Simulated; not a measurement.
Here is the system:

```
CELL_PARAMETERS angstrom
      3.16247     0.00000     0.00000
      1.58123     2.73878     0.00000
      1.58123    -0.91293     2.63478
ATOMIC_POSITIONS crystal
  B  0.99881 0.00059 0.00178
  P  0.50119 0.24941 0.74822
```

No spin polarisation.

Calculations: PBE, scalar-relativistic without spin-orbit coupling. Settings: 12×12×12 k-points, 0.05 eV Fermi–Dirac smearing.

Q: What is the computed space group?

A: R3m (No. 160).

Q: Predict the smallest direct gap.

A: 3.13 eV.

The cells carry an imposed strain or load. Stability against distortions was not tested. The cell was made from BP in the zinc blende structure (space group F-43m, No. 216) by this change: biaxial strain −1.67 %, plane normal [111], relaxed out of plane.
